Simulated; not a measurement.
Start from Ir in the fcc (Cu type) structure (space group Fm-3m, No. 225; a = 3.872 Å; relaxed with 0.1 eV smearing). Axes: x, y, z lie along the cube axes.

The values are results of PBE, scalar-relativistic without spin-orbit coupling, not measurements.

For the base:

Shortest interatomic distance: 2.738 Å

Perturbation: biaxial strain −1.67 %, plane normal [111], relaxed out of plane (Cartesian); in-plane vectors clamped, the third vector and the atoms free.

Question: Predict the new energy relative to the base.

Answer: The energy goes up by 21 meV/atom.

Question: Predict the new shortest interatomic distance.

Answer: The shortest interatomic distance shrinks by 0.046 Å, from 2.738 Å to 2.692 Å.

Stability against distortions was not tested. All final runs are without spin polarisation.
